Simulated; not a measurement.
Start from CeO2 in the fluorite structure (space group Fm-3m, No. 225).

```yaml
crystal:
  lattice:
    - [0.00000, 2.73224, 2.73224]
    - [2.73224, 0.00000, 2.73224]
    - [2.73224, 2.73224, 0.00000]
  atoms:
    - { symbol: Ce, position: [0.00000, 0.00000, 0.00000] }
    - { symbol: O, position: [0.25000, 0.25000, 0.25000] }
    - { symbol: O, position: [0.75000, 0.75000, 0.75000] }
```

Cartesian axes are those of the cell as printed.

Method: PBE (plane waves to 420 eV, PAW, no spin-orbit coupling), earlier PAW set.

Perturbation: a free-standing slab of 4 layers (12 atoms, 3 a layer) is cut normal to [111], with 15 Å of vacuum and the in-plane cell held at bulk.

Q: What happens to the change of the spacing d12 from its bulk value of 0.789 Å and excess energy per area of both faces?

A: The change of the spacing d12 from its bulk value of 0.789 Å is -2.8 %; the excess energy per area of both faces (slab less bulk energy over the cell's area: twice a surface energy) amounts to 1.34 J/m².

Slab and bulk use different k-meshes, which limits the precision of the excess energy. No phonon test of stability was made. Starting moments died away, wholly or in part, for the base; another magnetic solution may exist. All final runs are without spin polarisation.

The program is a first-principles code.
